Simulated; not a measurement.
## Element substitutions in Cu3N

The parent structure is Cu3N (space group Pm-3m, No. 221).

```
CELL_PARAMETERS angstrom
      3.82686     0.00000     0.00000
      0.00000     3.82686     0.00000
      0.00000     0.00000     3.82686
ATOMIC_POSITIONS crystal
  N  0.00000 0.00000 0.00000
  Cu 0.50000 0.00000 0.00000
  Cu 0.00000 0.00000 0.50000
  Cu 0.00000 0.50000 0.00000
```

Each row replaces one element on all its sites; cell and atoms are relaxed.

The values are results of PBE/PAW, without spin-orbit coupling, not measurements.

Task: Only one of these keeps a band gap. Which?
A. Cu → Zn
B. Cu → Ga
C. N → P
D. N → I

Result: C, N → P. Computed: N → P: 0.61 eV; N → I: zero; Cu → Zn: zero; Cu → Ga: zero

No phonon test of stability was made. As relaxed here, Cu3P, Cu3I, Zn3N and Ga3N are hypothetical phases, not in the database extracts checked. All final runs are without spin polarisation. An odd electron count without spin: Zn3N. Zn3N has a high density of states at the Fermi level and may be magnetic at this level. A zero or small gap of Cu3N can be the functional's error rather than a property of the material.
